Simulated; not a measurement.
Quartz-high SiO₂ (high-temperature phase), treated with PBEsol (plane waves, PAW).

Numerical settings: plane-wave cutoff 520 eV, 12×12×6 k mesh (along the axes of the cell as run), Fermi–Dirac smearing 0.01 eV, scalar-relativistic PAW data made under PBE.

Cell (relaxed at this level):

```cif
data_O6Si3
_chemical_formula_sum 'Si3 O6'
_space_group_name_H-M_alt 'P6222'
_space_group_IT_number 180
_space_group_name_Hall 'P 62 2 (0 0 4)'
_cell_length_a 5.08057
_cell_length_b 5.08057
_cell_length_c 5.55885
_cell_angle_alpha 90.000
_cell_angle_beta 90.000
_cell_angle_gamma 120.000
loop_
_atom_site_label
_atom_site_type_symbol
_atom_site_symmetry_multiplicity
_atom_site_Wyckoff_symbol
_atom_site_fract_x
_atom_site_fract_y
_atom_site_fract_z
_atom_site_occupancy
Si1 Si 3 c 0.50000 0.00000 0.00000 1
O1 O 6 j 0.41553 0.20776 0.16667 1
```

Question: What does this level give for the bulk modulus, band gap, smallest direct gap on the k points sampled and pressure derivative B′ of the bulk modulus?

Answer: 
* **bulk modulus**: 134 GPa
* **band gap**: 5.54 eV (indirect)
* **smallest direct gap on the k points sampled**: 5.73 eV
* **pressure derivative B′ of the bulk modulus**: 2.3

Note: symmetry holds this phase in the static calculation, where it need not be a minimum; held by symmetry at 0 K, a high-temperature phase can be a saddle point; the bulk modulus comes from volumes at which shape and atoms were relaxed.

Computing time: roughly 14 core-minutes.
